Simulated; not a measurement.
**Cell volume against guest size in monoclinic HfO2**

Cells of 16 cation and 32 anion sites of HfO2, atoms and cell relaxed at PBE from the phase named, static lattice at 0 K. Metal guests replace cations. These are ordered model cells; other placings weren't searched. A relaxation keeps the symmetry of its start, so cells that end above P1 had no distortion open that lowers it, and may be saddles; none was kicked.

Plane-wave PAW runs of the program, PBE at 420 eV, without spin–orbit coupling or a Hubbard term. No spin polarisation.

Radii are Shannon's six-fold crystal radii of the formal state, as pymatgen tabulates them.

This series is shown because its other rows lie near a line; not every series does.

```tsv
cell	radius (Å)	cell volume (Å³)
with one Si	0.54	563.5
with one Ge	0.67	565.4
with one Ti	0.74	563.6
with one Sn	0.83	569.2
undoped	0.85	?
with one Ce	1.01	576.4
```

Problem. Fit a straight line to the 5 rows with values and predict the withheld one.

Solution. The means are 0.758 Å and 567.62 Å³; Σ(x − x̄)(y − ȳ) = 3.492 and Σ(x − x̄)² = 0.1243, so the slope is 28.10 Å³ per Å, and the rows scatter about the line by 1.98 Å³ (root mean square). At 0.85 the line gives 567.62 + (28.10) × (0.092) = 570.2 Å³. The run itself gave 567.8 Å³, -2.4 Å³ from the line.
